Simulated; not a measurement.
A computed series for SiS2: response to strain

The parent structure is SiS2 (space group I-42d, No. 122; a = 5.6515 Å, c = 8.7188 Å). Axes: x, y, z lie along a, b, c of the conventional cell.

Strains are applied to the cell and any free atomic positions relax; under biaxial strain the out-of-plane vector relaxes too.

Method: PBE, PAW, cutoff 420 eV, scalar-relativistic without spin-orbit coupling, earlier PAW set.

Notes on the quantities. energy relative to the base: free energy F; pressure: mean of the normal stresses, compression positive.

| change | band gap | energy relative to the base | electron mass | pressure | smallest direct gap |
|---|---|---|---|---|---|
| base | 3.27 eV | 0 meV/atom | – | 0.0 kbar | 3.29 eV |
| biaxial strain −1.06 %, plane normal [001], relaxed out of plane | 3.22 eV | +0.4 meV/atom | 0.44 mₑ out of plane, 0.65 mₑ in plane (off the special points) | 1.8 kbar | 3.25 eV |
| biaxial strain +4.43 %, plane normal [001], relaxed out of plane | 3.38 eV | +6.9 meV/atom | – | -7.2 kbar | – |
| uniaxial strain ε_xx = −0.38 % | (withheld) | +0.1 meV/atom | 0.68 mₑ along x, 0.64 mₑ along y, 0.44 mₑ along z (off the special points) | (withheld) | – |
| tensor shear ε_yz = −0.50 % | 3.27 eV | +0.2 meV/atom | 0.65 mₑ along x, 0.70 mₑ along y, 0.44 mₑ along z (off the special points) | 0.1 kbar | 3.29 eV |

**Question.** Some entries are withheld; estimate them.

**Answer.** 
- uniaxial strain ε_xx = −0.38 %, band gap: 3.26 eV
- uniaxial strain ε_xx = −0.38 %, pressure: 0.9 kbar

Masses are band curvatures over ±0.01 Å⁻¹ around the edge. Whether these cells are dynamically stable was not tested. k-point labels follow each cell's own Brillouin zone.
